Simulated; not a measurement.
AlN (model structure, started from the HgO type, Fm-3m, No. 225, 6 atoms in the cell; like a known high-pressure phase) was calculated with PBEsol (PAW).

Settings: plane-wave cutoff 520 eV, 12×12×6 k mesh (along the axes of the cell as run), Fermi–Dirac smearing 0.01 eV, scalar-relativistic PAW data made under PBE.

Cell (relaxed with PBE-D3(BJ)):

```xyz
6
Lattice="2.8534 0.0000 0.0000 -1.4267 2.4711 0.0000 0.0000 0.0000 6.9893" Properties=species:S:1:pos:R:3 pbc="T T T"
Al     0.4756     0.8237     3.4947
Al     1.9022     0.0000     5.8245
Al    -0.9511     1.6474     1.1649
N      0.4756     0.8237     0.0000
N      1.9023     0.0000     2.3298
N     -0.9511     1.6474     4.6596
```

Question: Estimate the band gap and smallest direct gap on the k points sampled that the calculation returns.

Answer: 
- band gap = 4.62 eV (indirect)
- smallest direct gap on the k points sampled = 5.74 eV

Note: cell and atoms aren't relaxed at this level (pressure 2.0 GPa).

The computed numbers hold no vibrational or temperature effects.

A model structure was made by putting elements into a prototype or built by hand; it is no filed structure, need not be a known phase, and can be a saddle point held by its symmetry.
